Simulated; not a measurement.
Input and output of a self-consistent single point for a (111) slab of Nb3Sn (cut from a parent of space group no. 223; 16 atoms in the cell)

Computed with PBE, PAW files (plane waves).

Input:

Input:
```yaml
crystal:
  lattice:
    - [7.417114, 0.000000, 0.000000]
    - [3.708557, 6.423410, 0.000000]
    - [0.000000, 0.000000, 21.379800]
  atoms:
    - { symbol: Nb, position: [0.034555, 0.170223, 0.446080] }
    - { symbol: Nb, position: [0.201222, 0.336889, 0.374185] }
    - { symbol: Nb, position: [0.951222, 0.836889, 0.374185] }
    - { symbol: Nb, position: [0.284555, 0.670223, 0.446080] }
    - { symbol: Nb, position: [0.701222, 0.586889, 0.374185] }
    - { symbol: Nb, position: [0.534555, 0.920223, 0.446080] }
    - { symbol: Nb, position: [0.701222, 0.836889, 0.589865] }
    - { symbol: Nb, position: [0.867888, 0.003556, 0.517975] }
    - { symbol: Nb, position: [0.617888, 0.503556, 0.517975] }
    - { symbol: Nb, position: [0.951222, 0.336889, 0.589865] }
    - { symbol: Nb, position: [0.367888, 0.253556, 0.517975] }
    - { symbol: Nb, position: [0.201222, 0.586889, 0.589865] }
    - { symbol: Sn, position: [0.951222, 0.586889, 0.482025] }
    - { symbol: Sn, position: [0.617888, 0.253556, 0.410135] }
    - { symbol: Sn, position: [0.617888, 0.253556, 0.625815] }
    - { symbol: Sn, position: [0.284555, 0.920223, 0.553920] }
basis:
  ecutwfc: 420.0
kpoints:
  mp_grid:
    grid: [4, 4, 1]
hamiltonian:
  xc: pbe
  pseudopotentials:
    paw: { folder: ./paw }
    kind: paw
efield:
  axis: 3
  dipole_correction: true
scf:
  occupations:
    method: gaussian
    width: 0.2
output:
  forces: true
  eigenvalues: true
```

Log, with long lists cut:

```
WARN the atoms were moved onto the symmetric positions of the space group found under crystal.symmetry.tolerance 1.0e-5 (fractional …
WARN dft: RAYON_NUM_THREADS=1 ignored (pool sized by the plan → 1); use --threads N
Pseudopotentials: kind: paw
Pseudopotential: Nb, paw, valence charge 13
Pseudopotential: Sn, paw, valence charge 14
Crystal: 16 atoms, lattice volume = 1018.601 Å³
Basis set: ecut = 420 eV, 20015 PW (Γ), exchange–correlation on 100×100×288 points (8 copies of the dense FFT grid, shifted against one another)
Bands: 128, of which v1, the nominal top of the filled ones, is band 106 counted from 1 (105 counted from 0)
Symmetry: 3 space group operations
Space group: P3 (ITA 143), of the structure as read, at distance tolerance 1.0e-4 Å
k-points: 4 of 16 (time reversal used)
Initial density: superposition of atomic densities (neutral atoms: chi_scale 0, normalization atom)
Initial wavefunctions: pseudopotential atomic-orbital guess
Eigensolver: davidson
Functional: x = pbe(κ = 0.804, μ = 0.2195149727645171), c = pbe(β = 0.06672455060314922)
SCF iter   1: F=—  HF=-78728.751902 eV  |F-HF|=—  |Δ(HF+E_count)|=         —  Δρ=4.62e-2  dr2=9.80e1  ethr=3.10e-3  p=0.000 e·Å  D=2.23e-8 V/Å  ΔV_dip=-0.00 eV  dr2_dipole=1.02e0  V_vac-E_F(+/−)=5.82/5.82 eV  ⟨swp⟩=9.5  Hψ=2488  notcnv=0
all-band conjugate gradients solve this SCF's bands
efield: sawtooth ramp at fractional position 0.9500 (placed from the atoms, in the widest stretch of the axis that holds none …
preconditioner: auto → LDOS
SCF iter   2: F=—  HF=-78729.616264 eV  |F-HF|=—  |Δ(HF+E_count)|=   8.64e-1  Δρ=6.10e-2  dr2=2.81e2  ethr=3.10e-3  p=-0.335 e·Å  D=-5.95e-2 V/Å  ΔV_dip=1.27 eV  dr2_dipole=1.90e1  V_vac-E_F(+/−)=3.14/1.87 eV  ⟨swp⟩=5.2  Hψ=1329  notcnv=0  defer=31  recentre
SCF iter   3: F=—  HF=-78716.843884 eV  |F-HF|=—  |Δ(HF+E_count)|=    1.28e1  Δρ=2.04e-2  dr2=2.40e1  ethr=3.10e-3  p=-0.031 e·Å  D=-5.57e-3 V/Å  ΔV_dip=0.12 eV  dr2_dipole=5.88e-1  V_vac-E_F(+/−)=4.77/4.65 eV  ⟨swp⟩=4.0  Hψ=1316  notcnv=0  defer=20
SCF iter   4: F=—  HF=-78714.677555 eV  |F-HF|=—  |Δ(HF+E_count)|=    2.17e0  Δρ=3.58e-3  dr2=3.12e-1  ethr=3.10e-3  p=-0.092 e·Å  D=-1.63e-2 V/Å  ΔV_dip=0.35 eV  dr2_dipole=3.25e-2  V_vac-E_F(+/−)=4.07/3.72 eV  ⟨swp⟩=3.0  Hψ=774  notcnv=0  defer=26
SCF iter   5: F=—  HF=-78714.630680 eV  |F-HF|=—  |Δ(HF+E_count)|=   4.69e-2  Δρ=1.26e-3  dr2=4.21e-2  ethr=1.47e-4  p=-0.116 e·Å  D=-2.06e-2 V/Å  ΔV_dip=0.44 eV  dr2_dipole=1.64e-3  V_vac-E_F(+/−)=3.99/3.54 eV  ⟨swp⟩=3.2  Hψ=1088  notcnv=0  defer=26
SCF iter   6: F=—  HF=-78714.634405 eV  |F-HF|=—  |Δ(HF+E_count)|=   3.72e-3  Δρ=6.22e-4  dr2=1.69e-2  ethr=1.99e-5  p=-0.128 e·Å  D=-2.27e-2 V/Å  ΔV_dip=0.48 eV  dr2_dipole=1.25e-3  V_vac-E_F(+/−)=3.98/3.50 eV  ⟨swp⟩=2.0  Hψ=733  notcnv=0  defer=26
SCF iter   7: F=—  HF=-78714.633678 eV  |F-HF|=—  |Δ(HF+E_count)|=   7.27e-4  Δρ=1.93e-4  dr2=1.67e-3  ethr=7.96e-6  p=-0.130 e·Å  D=-2.31e-2 V/Å  ΔV_dip=0.49 eV  dr2_dipole=2.77e-4  V_vac-E_F(+/−)=3.97/3.48 eV  ⟨swp⟩=2.0  Hψ=592  notcnv=0  defer=26
SCF iter   8: F=—  HF=-78714.633721 eV  |F-HF|=—  |Δ(HF+E_count)|=   4.31e-5  Δρ=5.36e-5  dr2=6.19e-5  ethr=7.87e-7  p=-0.131 e·Å  D=-2.33e-2 V/Å  ΔV_dip=0.50 eV  dr2_dipole=5.22e-7  V_vac-E_F(+/−)=3.97/3.48 eV  ⟨swp⟩=2.0  Hψ=683  notcnv=0  defer=26
SCF iter   9: F=—  HF=-78714.633821 eV  |F-HF|=—  |Δ(HF+E_count)|=   9.97e-5  Δρ=1.70e-5  dr2=7.61e-6  ethr=2.92e-8  p=-0.132 e·Å  D=-2.35e-2 V/Å  ΔV_dip=0.50 eV  dr2_dipole=4.00e-7  V_vac-E_F(+/−)=3.97/3.47 eV  ⟨swp⟩=3.2  Hψ=1164  notcnv=0  defer=26
SCF iter  10: F=—  HF=-78714.633825 eV  |F-HF|=—  |Δ(HF+E_count)|=   4.74e-6  Δρ=6.38e-6  dr2=1.94e-6  ethr=3.59e-9  p=-0.133 e·Å  D=-2.36e-2 V/Å  ΔV_dip=0.50 eV  dr2_dipole=2.32e-7  V_vac-E_F(+/−)=3.97/3.47 eV  ⟨swp⟩=2.2  Hψ=640  notcnv=0  defer=26
SCF iter  11: F=-78714.633826 eV  HF=-78714.633826 eV  |F-HF|=2.62e-10  |Δ(HF+E_count)|=   5.50e-7  Δρ=1.99e-6  dr2=9.43e-8  ethr=4.72e-11  p=-0.133 e·Å  D=-2.36e-2 V/Å  ΔV_dip=0.50 eV  dr2_dipole=1.94e-9  V_vac-E_F(+/−)=3.97/3.47 eV  ⟨swp⟩=18.0  [...]
SCF 1 converged in 11 iterations: F = -78714.633826 eV  dr2 = 9.43e-8
SCF converged after 11 iterations
Free energy (F): -78714.633826 eV
Harris-Foulkes:  -78714.633826 eV  (|F-HF|=2.62e-10)
Internal energy: -78714.299136 eV  (E = F + TS)
E sigma→0 (E₀):  -78714.466481 eV
Entropy (-TS):   -0.334690 eV (-20.918 meV/atom)
Fermi energy:    2.527448 eV
Dipole field:    D = -0.023566 V/Å  (p = -0.132655 e·Å, saw-weighted, corrected)
Work function:   Φ+ = 3.9735 eV   Φ− = 3.4697 eV
Levels:          The Fermi level and band energies are counted from a zero that moves with the ramp; work functions are not
--- Per-component energies (eV) ---
  E_band       = -4028.256827
  E_kinetic    = 5117.087824
  E_local      = -165289.427008  (includes V_loc(G=0)·N_el)
  E_nonlocal   = 1732.786792
  E_hartree    = 79914.362697
  E_xc         = -2471.816638
  E_vxc        = -2702.078069  (∫ρ·V_xc dr)
  E_paw        = -54470.395093  (= ΣΔE_a)
  E_vpaw       = -2714.467617  (= ΣTr[D̂ρ^β])
  E_aug_tail   = 0.001731  (compensation charges beyond the density's cutoff)
  E_efield     = 0.001563  (sawtooth field / dipole correction)
  E_vefield    = -0.902448  (∫n·V_field dr)
  E_ewald      = 56753.098996
  E_smearing   = -0.334690  (= −TS)
  E_closure    = 0.000000  (closes the sum)
  Σ components = -78714.633826   (vs F -78714.633826, Δ=0.00e0)
--- Forces (eV/Å), atoms counted from 1 ---
  atom   1  Nb     0.63301315     0.52520167    -0.47512698
  atom   2  Nb    -0.21346043     0.77644339     1.22803526
  atom   3  Nb    -0.56568949    -0.57308385     1.22803526
  atom   4  Nb    -0.77134457     0.28560464    -0.47512698
  atom   5  Nb     0.77914991    -0.20335954     1.22803526
  atom   6  Nb     0.13833141    -0.81080631    -0.47512698
  atom   7  Nb    -0.07234960    -0.41021536    -0.87403803
  atom   8  Nb    -0.56758404    -0.66468501     0.10668405
  atom   9  Nb     0.85942612    -0.15919970     0.10668405
  atom  10  Nb     0.39143172     0.14245109    -0.87403803
  atom  11  Nb    -0.29184208     0.82388470     0.10668405
  atom  12  Nb    -0.31908213     0.26776427    -0.87403803
  atom  13  Sn     0.00000000     0.00000000    -0.06732534
  atom  14  Sn    -0.00000000     0.00000000    -0.72823373
  atom  15  Sn    -0.00000000     0.00000000     0.23911253
  atom  16  Sn     0.00000000    -0.00000000     0.59960309
  max |Σ_I F_I| component: 1.81e-4 eV/Å
--- Band table (eV) ---
  k-point 0: bands = ["-52.5824", "-52.5578", "-52.5578", "-52.4825", "-52.4562", "-52.4562", "-52.1750", "-52.1467", "-52.1467", "-52.0335", "-52.0335", "-52.0317", "-29.0872", "-29.0872", "-29.0016", "-28.8283", "-28.8131", "-28.8131", "-28.7320", [...]
  k-point 1: bands = ["-52.5809", "-52.5592", "-52.5579", "-52.4807", "-52.4579", "-52.4563", "-52.1723", "-52.1510", "-52.1461", "-52.0333", "-52.0326", "-52.0317", "-29.0844", "-29.0809", "-29.0192", "-28.8433", "-28.8136", "-28.8013", "-28.7348", [...]
  k-point 2: bands = ["-52.5793", "-52.5607", "-52.5581", "-52.4785", "-52.4601", "-52.4564", "-52.1678", "-52.1571", "-52.1455", "-52.0334", "-52.0316", "-52.0315", "-29.0813", "-29.0668", "-29.0449", "-28.8463", "-28.8161", "-28.7973", "-28.7370", [...]
  k-point 3: bands = ["-52.5793", "-52.5606", "-52.5581", "-52.4785", "-52.4600", "-52.4565", "-52.1675", "-52.1578", "-52.1451", "-52.0333", "-52.0325", "-52.0309", "-29.0794", "-29.0704", "-29.0433", "-28.8440", "-28.8137", "-28.8017", "-28.7354", [...]
```

The run converged in 11 iterations.

The starting cell comes from a database of computed structures (which also holds hypothetical and non-ambient phases and stackings), without a prior relaxation at this level. The slab is cut from that crystal, and its faces are unrelaxed. Its lattice was rescaled in the plane by a random factor within 2.5 % of one. Spin polarisation is off. Forces in this geometry exceed 1 eV/Å.

Cost on one core of a shared machine: roughly 40 s.
